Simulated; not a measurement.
# A computed series for MgSe: response to strain

The reference is MgSe in the rock salt structure (space group Fm-3m, No. 225; a = 5.472 Å). Axes: x, y, z lie along the cube axes.

Strains are applied to the cell and any free atomic positions relax; under biaxial strain the out-of-plane vector relaxes too.

Calculations: r2SCAN, no SOC.

Notes on the quantities. energy relative to the base: free energy F.

| biaxial strain, plane normal [001], relaxed out of plane (%) | energy relative to the base (meV/atom) |
|---|---|
| 0 | 0.0 |
| 0.5 | ? |
| 1 | 1.7 |
| 1.5 | 3.8 |
| 2 | 6.6 |
| 2.5 | 10.1 |
| 3 | 14.3 |

Q: Fit ΔE = Aε² + Bε³ (ε in %) to the rows shown and predict the withheld row.

A: Least squares on the printed values gives A = 1.77 and B = -0.061 meV/atom (largest residual 0.0 meV/atom); this predicts 0.4 meV/atom, and the run gives 0.4 meV/atom, in agreement.

No phonon test of stability was made.
